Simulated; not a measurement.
Partial pair distribution functions of a relaxed model of amorphous Ge-Sb-Te (Ge12Sb12Te30), broadened by 0.06 Å; density 6.31 g/cm³. Level of theory: PBE-D3(BJ), scalar-relativistic without spin-orbit coupling, PAW (unnamed code default set, large-core Te) (plane waves to 420 eV).

The cell was made by melting and quenching with the CHGNet potential and then relaxed with DFT. The hot cell started wider than the set density and was brought back towards it in steps. It is the lowest in DFT energy of 4 quenches. It is a model cell: composition and starting density were chosen by hand, and all elements were melted together. The geometry includes D3(BJ) dispersion. Its density started from a set value of 6.06 and ended at 6.31 g/cm³. The quench (nominally 20 K/ps over its main leg) was far faster than any real one, so the model tends to hold more defects than a real film. One small periodic cell is one sample of the glass; other quenches scatter about these values. Volume and shape were free in the relaxation. Stress components on the final sampling reach 0.7 GPa. On a 2×2×2 Γ-centred mesh force components of up to 0.42 eV/Å stay, since the relaxation ran on one k-point at (1/4, 1/4, 1/4).

```tsv
r (Å)	g Sb-Te	g Ge-Te	g Ge-Ge	g Sb-Sb
2.40	0.00	0.00	0.00	0.00
2.50	0.00	0.07	0.14	0.00
2.60	0.00	1.29	1.46	0.00
2.70	0.02	3.82	0.94	0.00
2.80	0.83	5.24	0.04	0.00
2.90	3.87	4.66	0.00	0.21
3.00	5.70	2.27	0.00	1.36
3.10	5.98	1.79	0.00	1.51
3.20	3.55	1.66	0.04	0.83
3.30	1.87	1.31	0.92	1.05
3.40	0.92	0.90	1.91	0.46
3.50	0.46	0.33	1.12	0.39
3.60	0.59	0.33	1.53	0.88
3.70	0.47	0.46	0.41	0.35
3.80	0.40	0.69	0.41	0.85
3.90	0.65	0.86	0.95	0.69
4.00	0.89	1.17	1.48	1.39
4.10	0.70	0.84	2.21	2.80
4.20	0.85	0.77	0.81	2.11
4.30	0.46	0.98	2.36	0.57
4.40	0.47	0.83	1.77	0.02
4.50	0.45	0.54	1.58	0.05
4.60	0.59	0.30	0.44	1.18
4.70	0.79	0.48	0.03	2.32
4.80	0.84	0.69	0.30	1.20
4.90	0.69	0.99	0.79	1.60
5.00	0.71	0.74	0.37	0.87
5.10	0.66	0.71	0.14	0.47
5.20	0.54	0.67	1.03	0.06
5.30	0.55	0.56	1.45	0.14
5.40	0.78	0.62	1.04	1.05
5.50	0.59	0.66	0.17	0.97
```

Within 3.42 Å each Sb has 4.92 Te neighbours on average.
